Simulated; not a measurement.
Base system: KTaO₃ in the cubic perovskite structure (space group Pm-3m, No. 221; a = 4.024 Å).

Modification: the cell is scaled by 1.0300 in all directions; symmetry holds the atoms at their cubic sites, so a polar distortion, which expansion favours, is left out.

All numbers come from PBE, spin-orbit coupling left out.

Base, band edges from the VBM (valence, conduction): M -0.04, 4.91; R 0.00, 6.27; X -0.83, 2.31; Γ -0.62, 2.16 eV.

Give the band edges at the high-symmetry points of the new zone, measured from its valence-band maximum.


```json
[
 {"point": "Γ", "valence edge (eV)": "-0.63", "conduction edge (eV)": "1.95"},
 {"point": "X", "valence edge (eV)": "-0.81", "conduction edge (eV)": "2.06"},
 {"point": "M", "valence edge (eV)": "-0.03", "conduction edge (eV)": "4.34"},
 {"point": "R", "valence edge (eV)": "0.00", "conduction edge (eV)": "5.51"}
]
```

The gap is 1.95 eV, indirect, R → Γ.

With Ta present, leaving out spin-orbit coupling can change the band edges. No phonon test of stability was made.
